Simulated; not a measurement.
Take MgS in the rock salt structure (space group Fm-3m, No. 225) as the base.

```xyz
2
Lattice="0.0000 2.6148 2.6148 2.6148 0.0000 2.6148 2.6148 2.6148 0.0000" Properties=species:S:1:pos:R:3 pbc="T T T"
S      0.0000     0.0000     0.0000
Mg     2.6148     2.6148     2.6148
```

The other end (x = 1) is MgSe in the rock salt structure (space group Fm-3m, No. 225): 20.89 Å³/atom, gap 1.77 eV.

Calculations: DFT with PBE, PAW potentials and a 420 eV plane-wave cutoff, scalar-relativistic without spin-orbit coupling.

Now apply this change: a fraction x = 0.75 of the S sites is given to Se, ordered in a cell of 8 atoms (starting symmetry P4/mmm) and fully relaxed.

Starting cell:

```
CELL_PARAMETERS angstrom
      0.00000    -2.72060    -2.72060
      0.00000    -2.72060     2.72060
    -10.88239     0.00000     0.00000
ATOMIC_POSITIONS crystal
  Se 0.00000 0.00000 0.00000
  Se 0.50000 0.50000 0.75000
  S  0.00000 0.00000 0.50000
  Se 0.50000 0.50000 0.25000
  Mg 0.00000 0.00000 0.75000
  Mg 0.50000 0.50000 0.50000
  Mg 0.00000 0.00000 0.25000
  Mg 0.50000 0.50000 0.00000
```

Problem. What does the calculation give for the mixing energy and deviation of the volume from the linear after the change?

Solution. The mixing energy comes out as +12 meV/atom; the deviation of the volume from the linear (Vegard-type) interpolation is +0.1 %.

These are small ordered cells, not random alloys; other orderings at the same x differ. Stability against distortions was not tested.
